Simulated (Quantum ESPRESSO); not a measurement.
## One base run on MgCd₂ (P1, 6 atoms in the cell) and variants with a few settings moved

```xyz
6
Lattice="5.4132 0.0000 0.0000 -2.7066 4.6879 0.0000 0.0000 0.0000 5.0079" Properties=species:S:1:pos:R:3 pbc="T T T"
Mg    -0.0582     3.1511     2.5080
Mg     2.6916     1.5114     2.5531
Cd     1.8425     3.0140    -0.0076
Cd    -0.9310     1.5633    -0.0179
Cd     1.7901     0.0963     0.0299
Cd     0.0783     0.0398     2.4464
```

Base run A: LDA (PZ), GBRV 1.5 ultrasoft (LDA) pseudopotentials (Quantum ESPRESSO), self-consistent single point.

Its settings: ecutwfc = 40 Ry; ecutrho = 200 Ry; occupations = smearing; smearing = fd; degauss = 0.0036749 Ry; potentials = {Mg: mg_lda_v1.4.uspp.F.UPF, Cd: cd_lda_v1.uspp.F.UPF}; K_POINTS = automatic 4 4 4 0 0 0; conv_thr = 1e-10 Ry; mixing_beta = 0.5.

The starting cell comes from a database of computed structures (which also holds hypothetical and non-ambient phases and stackings), without a prior relaxation at this level. Its atoms were displaced at random from the sites of space group no. 189. In the base run, with a pressure of about -3 GPa the cell is away from its equilibrium volume at this level.

ΔF is the free energy per atom less that of run A. A dash stands where there is no value to compare (another energy zero or no entropy term, no result, no spin, no clean gap, or a mesh too coarse for one). Absolute energies have different zeros for different potentials, functionals, Hubbard and dispersion terms and are not compared across them.

Run A gave: pressure (GPa) -3.48; largest force (eV/Å) 0.423; k-points 36.

Runs:
- B: nosym: default → true
- C: conv_thr: 1e-10 Ry → 7.3e-05 Ry
- D: degauss: 0.0036749 Ry → 0.0073499 Ry; K_POINTS: automatic 4 4 4 0 0 0 → automatic 2 2 2 0 0 0
- E: lattice scaled by 0.985; ecutwfc: 40 Ry → 24 Ry; ecutrho: 200 Ry → 120 Ry (the basis is far from complete at this cutoff, so the strongly negative pressure is an artefact and not the effect of compression)
- F: pseudopotentials: {Mg: mg_lda_v1.4.uspp.F.UPF, Cd: cd_lda_v1.uspp.F.UPF} → {Mg: mg_pbe_v1.4.uspp.F.UPF, Cd: cd_pbe_v1.uspp.F.UPF}; input_dft: default → rvv10 [rVV10]
- G: occupations: smearing → tetrahedra; smearing: fd → default; degauss: 0.0036749 Ry → default (Quantum ESPRESSO warns against forces and stresses with tetrahedra, so their changes aren't physical; most of the energy change is an integration error of the coarse k-mesh)
- H: mixing_ndim: default → 6

Q: What does run G change against A?

A: The free energy goes up by 8.6 meV/atom, the pressure goes from -3.48 to -3.76 GPa and the largest force goes from 0.423 to 0.355 eV/Å. These are mostly numerical differences between two ways to integrate over a coarse k-mesh, not a change in the material.

Q: What does run F change against A?

A: The pressure goes from -3.48 to 2.58 GPa and the largest force goes from 0.423 to 0.537 eV/Å.

```csv
run,ΔF (meV/atom),pressure (GPa),largest force (eV/Å),k-points
A,0.00,-3.48,0.423,36
B,0.00,-3.48,0.423,36
C,0.08,-5.01,0.530,36
D,274.2,-2.63,0.432,8
E,640.0,-35.44,0.519,36
F,–,2.58,0.537,36
G,8.6,-3.76,0.355,36
H,0.00,-3.48,0.423,36
```
